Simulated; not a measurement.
This concerns the formation energy of TiC (P6₃/mmc) from the elements. Reaction: C (graphite) + Ti (hcp) → TiC (P6₃/mmc). Negative: the products are lower in energy. The value is per atom of the solid.

TiC (P6₃/mmc), 4 atoms in the cell; this is a structure built by hand that this text hasn't matched to a measured one; spin state with PBE: run without spin, k-point mesh 12×12×6 on the run's own vectors.
```
CELL_PARAMETERS angstrom
      3.57795     0.00000     0.00000
     -1.78898     3.09860     0.00000
      0.00000     0.00000     4.26059
ATOMIC_POSITIONS crystal
  Ti 0.33333 0.66667 0.25000
  Ti 0.66667 0.33333 0.75000
  C  0.33333 0.66667 0.75000
  C  0.66667 0.33333 0.25000
```

C (graphite, P6₃/mmc), 4 atoms in the cell, k-point mesh 18×18×6 on the run's own vectors. Conventional cell: a = b = 2.4650 Å, c = 6.7419 Å, α = β = 90.00°, γ = 120.00°.

Ti (hcp, P6₃/mmc), 2 atoms in the cell; spin state with PBE: run without spin, k-point mesh 24×24×14 on the run's own vectors. Conventional cell: a = 2.8870 Å, b = 2.8870 Å, c = 4.5768 Å, α = 90.00°, β = 90.00°, γ = 120.00°.

Computed with an electronic-structure code (plane waves, PAW), the program's default PAW set, cutoff 420 eV, 500 eV for r2SCAN. The structures are at rest with PBE+D3(BJ); other levels are single points on them. Neutral cells; Fermi-Dirac smearing of at most 0.10 eV in the solids, energies taken to zero width. The lattices are those relaxed with PBE+D3(BJ), so at other levels the solids can be strained, which adds to the spread. A dispersion term (D3(BJ), or D4 for r2SCAN) was computed beside these levels and is taken off wherever the name lacks it. Nuclei at rest; no vibrational terms.

**Question.** Estimate the value that r2SCAN+D4 returns for this input.

**Answer.** -0.77 eV/atom, for C (graphite) + Ti (hcp) → TiC (P6₃/mmc).

**Question.** What do the other levels give, and how wide is the spread?

**Answer.** 
```tsv
Method	value (eV/atom)	less r2SCAN+D4
PBE	-0.59	0.18
r2SCAN	-0.75	0.02
```

The levels span 0.18 eV/atom, from r2SCAN+D4 (-0.77) to PBE (-0.59).

The program is an electronic-structure code.
